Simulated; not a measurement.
Start from BP in the zinc blende structure (space group F-43m, No. 216; a = 4.5483 Å). Axes: x, y, z lie along the cube axes.

Level of theory: PBE (PAW; 420 eV plane waves; no spin-orbit coupling), earlier PAW set.

A first run, uniaxial strain ε_zz = +1.29 %, gives secant values C11 ≈ 330 GPa and C12 ≈ 69 GPa from its stress. A second run applies biaxial strain +2.36 %, plane normal [001], relaxed out of plane.

### Question
What does linear elasticity predict for −ε⊥/ε∥ in the second run, and what does the run give?

### Answer
Linear elasticity: 2 C12/C11 = 0.42. The run gives 0.43; any difference comes from nonlinear terms at these strains and numerical noise.

Stability against distortions was not tested.
